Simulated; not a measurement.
The (11-21) surface of Ti3Al in its 1x1 cell (cut with top plane Al + 3 Ti, bottom plane Al + 3 Ti), outermost plane spacing 1.22 Å in the ideal cut

These are r2SCAN, at the PBE geometry (plane waves to 500 eV, PAW) values and carry that method's errors.

Model: 36-atom slab, Al9Ti27, 9.8 Å thick at the start (thin: gaps and levels are the slab's own), 5x5x1 mesh, Fermi-Dirac 0.1 eV, dipole correction, single point; on the structure that PBE left under its start's symmetry; no spin, no spin-orbit, no U.

- surface energy (mean of both faces) = 2.36 J/m²
- work function of the top face = 3.80 eV
- cost = very roughly 22 core-minutes
